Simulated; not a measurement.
Band offset of CdS/CdSe (10-10) on CdSe by the potential line-up, from a (10-10) superlattice of 4 layers of CdS and 4 of CdSe (both in the wurtzite type), in-plane lattice that of CdSe; the cell holds Cd16S8Se8. The bulk CdS behind the table is stretched to the same in-plane lattice and relaxed along the normal, so its gap isn't that of unstrained CdS. Offsets are the edge of CdSe less that of CdS.

These are PBE (plane waves to 420 eV, PAW) values and carry that method's errors. Spin–orbit coupling is left out; PBE gaps are too small against experiment. Its k-point mesh 6×4×1, Fermi–Dirac width 0.01 eV.

```
quantity (eV)                                        CdS   CdSe
-------------------------------------------------  -----  -----
valence edge over the bulk's mean potential (PBE)  0.722  0.344
conduction edge over the same (PBE)                1.487  0.887
```

In the superlattice the mean electrostatic potential energy in CdSe lies +0.579 eV against that in CdS (PBE).

Q: Work out the offsets.

A: Valence: 0.344 − (0.722) + (+0.579) = +0.20 eV. Conduction: 0.887 − (1.487) + (+0.579) = -0.02 eV.
